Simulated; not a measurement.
We consider BaS₃ (P-42₁m, No. 113), described by BLYP (plane waves, PAW).

Numerical settings: plane-wave cutoff 520 eV, 6×6×8 k mesh (along the axes of the cell as run), Fermi–Dirac smearing 0.01 eV, scalar-relativistic PAW data made under PBE.

Cell (measured lattice):

```cif
data_Ba2S6
_chemical_formula_sum 'Ba2 S6'
_space_group_name_H-M_alt 'P 1'
_space_group_IT_number 1
_cell_length_a 6.87100
_cell_length_b 6.87100
_cell_length_c 4.16810
_cell_angle_alpha 90.000
_cell_angle_beta 90.000
_cell_angle_gamma 90.000
loop_
_space_group_symop_operation_xyz
  'x, y, z'
loop_
_atom_site_label
_atom_site_type_symbol
_atom_site_fract_x
_atom_site_fract_y
_atom_site_fract_z
_atom_site_occupancy
Ba1 Ba 0.00000 0.00000 0.00000 1
Ba2 Ba 0.50000 0.50000 0.00000 1
S1 S 0.00000 0.50000 0.20600 1
S2 S 0.50000 0.00000 0.79400 1
S3 S 0.17970 0.32030 0.47600 1
S4 S 0.67970 0.17970 0.52400 1
S5 S 0.32030 0.82030 0.52400 1
S6 S 0.82030 0.67970 0.47600 1
```

### Question
Estimate the band gap and smallest direct gap on the k points sampled that the calculation returns.

### Answer

- band gap = 1.53 eV
- smallest direct gap on the k points sampled = 1.57 eV

Note: cell and atoms aren't relaxed at this level (largest force component 0.44 eV/Å, pressure 5.3 GPa).

Spin–orbit coupling is not included.

Static lattice: no zero-point or thermal effects.

The program is a code for electronic structure.
